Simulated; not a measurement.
The parent structure is ZnCu$_{2}$SnS$_{4}$ (space group I-4, No. 82; a = 5.468 Å, c = 10.935 Å). Axes: x, y, z lie along a, b, c of the conventional cell.

Calculations: DFT with PBE, PAW potentials and a 420 eV plane-wave cutoff, no spin-orbit coupling.

Strains are applied to the cell and any free atomic positions relax.

One change was made to it. Results:

The energy increases by 16 meV/atom; the band gap changes from zero to 0.12 eV; the pressure (mean of the normal stresses, compression positive) goes from zero to 3.9 GPa; the valence-band top at Γ (three highest levels, from the VBM) comes out as 0.00, -0.17, -0.17 eV.

Question: Which of these changes matches the shifts?
(A) uniaxial strain ε_zz = −5.04 %
(B) uniaxial strain ε_xx = −5.52 %
(C) isotropic strain −1.26 %

Answer: A, uniaxial strain ε_zz = −5.04 %. For comparison, the energy relative to the base in the other runs: uniaxial strain ε_xx = −5.52 % gives +19 meV/atom; isotropic strain −1.26 % gives +6.5 meV/atom.

Whether these cells are dynamically stable was not tested. The final runs are not spin-polarised. Gaps under 0.05 eV, about the width of the smearing, are given as zero. A zero or small gap of ZnCu2SnS4 can be the functional's error rather than a property of the material.
